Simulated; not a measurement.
# Cs2AgBiBr6: response to strain

Take Cs2AgBiBr6 (space group Fm-3m, No. 225; a = 11.187 Å) as the base.

Strains are applied to the cell and any free atomic positions relax.

Level of theory: PBEsol (PAW; 420 eV plane waves; spin-orbit coupling left out).

```json
[
 {"isotropic strain (%)": "0", "band gap (eV)": "1.10"},
 {"isotropic strain (%)": "0.75", "band gap (eV)": "1.13"},
 {"isotropic strain (%)": "1.5", "band gap (eV)": "?"},
 {"isotropic strain (%)": "2.25", "band gap (eV)": "1.21"},
 {"isotropic strain (%)": "3", "band gap (eV)": "1.25"}
]
```

Q: Fit E_g = E₀ + Dε (ε in %) to the rows shown and predict the withheld row.

A: Least squares on the printed values gives E₀ = 1.10 eV, D = 50.7 meV per % of strain (largest residual 0.00 eV); this predicts 1.17 eV, and the run gives 1.17 eV, in agreement.

Spin-orbit coupling, missing from the scalar runs, can matter with Bi. Whether these cells are dynamically stable was not tested.
